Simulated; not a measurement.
Unnamed-code run on CsCaBr3 (Pm-3m, 5 atoms in the cell): self-consistent single point.

Computed with LDA (PW92), PAW files made with PBE (plane waves; the unnamed code).

```
CsCaBr3
1.0
    5.58365     0.00000     0.00000
    0.00000     5.58365     0.00000
    0.00000     0.00000     5.58365
Cs Ca Br
1 1 3
Cartesian
  0.00000   0.00000   0.00000
  2.79182   2.79182   2.79182
  2.79182   0.00000   2.79182
  0.00000   2.79182   2.79182
  2.79182   2.79182   0.00000
```

Reference input (self-consistent single point, DFT, PBEsol, plane waves, PAW files made with PBE): kpoints.mp_grid.grid = 3 3 3; hamiltonian.xc = pbesol; hamiltonian.pseudopotentials = {kind: paw} (the program's default PAW files); scf.occupations.method = fixed. This run's input differs from it in these lines:

Unnamed-code input:
```diff
@@ -14,3 +14,3 @@
 hamiltonian:
-  xc: pbesol
+  xc: lda
   pseudopotentials: { paw: { folder: ./paw }, kind: paw }
```

Output (repeated stretches shortened):

```
SCF iter   1: F=—  HF=-15371.284956 eV  |F-HF|=—  |Δ(HF+E_count)|=         —  Δρ=3.92e-2  dr2=5.57e0  ethr=3.10e-3  ⟨swp⟩=6.2  Hψ=432  notcnv=0  defer=10
all-band conjugate gradients solve this SCF's bands
preconditioner: auto → Resta (q_TF=auto, 2.135 Å⁻¹)
SCF iter   2: F=—  HF=-15369.461000 eV  |F-HF|=—  |Δ(HF+E_count)|=    1.82e0  Δρ=1.19e-2  dr2=5.61e-1  ethr=3.10e-3  ⟨swp⟩=4.0  Hψ=258  notcnv=0  defer=8
   [... lines left out ...]
SCF iter   5: F=—  HF=-15369.196772 eV  |F-HF|=—  |Δ(HF+E_count)|=   1.38e-4  Δρ=2.16e-4  dr2=1.51e-4  ethr=6.35e-6  ⟨swp⟩=3.5  Hψ=201  notcnv=0  defer=9
SCF iter   6: F=—  HF=-15369.196771 eV  |F-HF|=—  |Δ(HF+E_count)|=   1.71e-6  Δρ=4.19e-5  dr2=3.99e-6  ethr=3.77e-7  ⟨swp⟩=2.2  Hψ=155  notcnv=0  defer=8
SCF iter   7: F=—  HF=-15369.196762 eV  |F-HF|=—  |Δ(HF+E_count)|=   8.27e-6  Δρ=1.02e-5  dr2=2.08e-7  ethr=9.97e-9  ⟨swp⟩=2.0  Hψ=178  notcnv=0  defer=9
SCF iter   8: F=-15369.196762 eV  HF=-15369.196762 eV  |F-HF|=1.33e-9  |Δ(HF+E_count)|=   5.70e-8  Δρ=1.40e-6  dr2=4.16e-9  ethr=2.50e-10  ⟨swp⟩=12.5  Hψ=609  notcnv=0
SCF 1 converged in 8 iterations: F = -15369.196762 eV  dr2 = 4.16e-9
Free energy (F): -15369.196762 eV
Internal energy: -15369.196762 eV  (E = F + TS)
E sigma→0 (E₀):  -15369.196762 eV
Fermi energy:    2.366407 eV
--- Forces (eV/Å), atoms counted from 1 ---
  atom   1  Cs    -0.00000000     0.00000000     0.00000000
   [... zero for the other atoms too ...]
--- Stress (GPa, compression-positive) ---
       -0.744530       0.000000       0.000000
        0.000000      -0.744530       0.000000
        0.000000       0.000000      -0.744530
  P = ⅓ Tr σ = -0.7445 GPa (-7.445 kbar)
  The stress holds the Pulay correction. Without it, at fixed plane waves, as pw.x and ABINIT print it: P = -0.7562 GPa
```

The run converged in 8 iterations. Against the reference run the pressure goes from 0.74 to -0.74 GPa and the gap on the mesh goes from 4.662 to 4.449 eV.

The starting cell comes from a database of computed structures (which also holds hypothetical and non-ambient phases and stackings), without a prior relaxation at this level. Its lattice was rescaled by a random factor within 2.5 % of one. The unnamed code's pressure includes its estimate of the finite-basis (Pulay) stress.
